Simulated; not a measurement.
# Several settings converged on KZnF₃ (Pm-3m, 5 atoms in the cell)

```
CELL_PARAMETERS angstrom
      4.06215     0.00000     0.00000
      0.00000     4.06215     0.00000
      0.00000     0.00000     4.06215
ATOMIC_POSITIONS crystal
  K  0.00000 0.00000 0.00000
  Zn 0.50000 0.50000 0.50000
  F  0.50000 0.00000 0.50000
  F  0.00000 0.50000 0.50000
  F  0.50000 0.50000 0.00000
```

Base method: LDA (PW92), default PAW files made with PBE (plane waves).

Base settings: basis.ecutwfc = 30.9 Ry; kpoints.mp_grid.grid = 6 6 6; hamiltonian.xc = lda; hamiltonian.pseudopotentials = {kind: paw} (the program's default PAW files); scf.occupations.method = fermi_dirac; scf.occupations.width = 0.0007 Ry.

The count of work is k-points × plane waves × bands × iterations; it is no time. Core times come from one kind of shared machine, to one figure; runs under 30 s give none.

**Zone-centre phonons against the cutoff**

In this ladder: scf.occupations.method = fixed; scf.occupations.width = default; phonons.method = dfpt; phonons.dielectric = true; phonons.rigid_motions = translations.

The mesh stays at the base's, so the ladder's end is converged at best in this setting alone.

Frequencies are those of the unrelaxed cell, without the LO-TO term of polar crystals.

Only quantities that move along the ladder and can be compared are tabulated.

ε∞ and Born charges come from denser meshes that the program picks itself.

| basis.ecutwfc | highest zone-centre frequency (cm⁻¹) | lowest optical frequency (cm⁻¹) | largest Born charge (mean of the diagonal) (e) | mean ε∞ | core time / last (rough) |
|---|---|---|---|---|---|
| 15.4 Ry | 642.6 | 183.4 | 2.308 | 2.413 | 0.2 |
| 18.4 Ry | 469.1 | -57.5 | 2.325 | 2.399 | 0.3 |
| 21.7 Ry | 358.0 | 104.7 | 2.334 | 2.429 | 0.3 |
| 26.1 Ry | 379.3 | 102.9 | 2.325 | 2.440 | 0.5 |
| 30.9 Ry | 382.9 | 100.5 | 2.325 | 2.443 | 0.6 |
| 37.1 Ry | 383.6 | 100.7 | 2.325 | 2.443 | 0.7 |
| 46.3 Ry | 383.5 | 100.7 | 2.325 | 2.443 | 1 |

Coarsest basis.ecutwfc that holds the mean ε∞ within 0.02 of the last step, with all finer ones: 21.7 Ry, at about 0.3 of the last step's time; the step before is off by 0.044.

Coarsest basis.ecutwfc that holds the largest Born charge (mean of the diagonal) within 0.01 e of the last step, with all finer ones: 18.4 Ry, at about 0.3 of the last step's time; the step before is off by 0.017 e.

Coarsest basis.ecutwfc that holds the highest zone-centre frequency within 5 cm⁻¹ of the last step, with all finer ones: 26.1 Ry; the step before is off by 25 cm⁻¹.

**Zone-centre phonons against the SCF threshold**

In this ladder: scf.occupations.method = fixed; scf.occupations.width = default; phonons.method = dfpt; phonons.dielectric = true; phonons.rigid_motions = translations.

The mesh stays at the base's, so the ladder's end is converged at best in this setting alone.

Only quantities that move along the ladder and can be compared are tabulated.

ε∞ and Born charges come from denser meshes that the program picks itself.

```csv
scf.convergence.dr2_threshold,largest Born charge (mean of the diagonal) (e),core time / last (rough)
0.001 eV,2.394,0.6
1e-05 eV,2.332,0.7
1e-07 eV,2.325,0.8
1e-09 eV,2.325,0.9
1e-11 eV,2.325,1
```

Coarsest scf.convergence.dr2_threshold that holds the largest Born charge (mean of the diagonal) within 0.01 e of the last step, with all finer ones: 1e-05 eV; the step before is off by 0.070 e.

**The size of the supercell around a displaced atom**

On KZnF₃ (Pm-3m, 10 atoms in the cell), and larger cells.

Steps: 2 x 1 x 1 supercell, one F atom moved by 0.02 angstrom along z; 2 x 2 x 1 supercell, one F atom moved by 0.02 angstrom along z; and so on, with the mesh thinned in proportion.

Only quantities that move along the ladder and can be compared are tabulated.

```csv
atoms,largest change of a force by the displacement (eV/Å),count of work / last,core time / last (rough)
10,0.0361,0.099,–
20,0.0358,0.20,0.1
40,0.0405,0.39,0.3
60,0.0405,1.0,1
```

Smallest size that holds the largest change of a force by the displacement within 0.001 eV/Å of the last step, with all finer ones: 40, at 0.39 of the last step's count of work and about 0.3 of the last step's time; the step before is off by 0.0047 eV/Å.

On the base run: the starting cell has typed, rounded lattice constants, without a prior relaxation at this level. Its lattice was rescaled by up to half a per cent. In the base run, with a pressure of about -5 GPa the cell is away from its equilibrium volume at this level.

Left out of this page: 1 run of the series stopped by limits of time or memory.

Keys are those of the program.
